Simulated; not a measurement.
CsCl-type TlI (high-temperature phase), treated with revPBE (plane waves, PAW).

Numerical settings: plane-wave cutoff 520 eV, scalar-relativistic PAW data made under PBE.

Computed at the level's own relaxed cell.

**Question.** Predict the volume per atom and equilibrium lattice constant a.

**Answer.** 
* **volume per atom**: 42.53 Å³/atom
* **equilibrium lattice constant a**: 4.398 Å

Note: the cell is over a tenth larger than the published one: the level's own overestimate first of all, though another phase or state, or a fault of the published cell, is possible.

Spin–orbit coupling is not included; it can shift volumes and moduli of such heavy elements.

The program is a code for electronic structure.
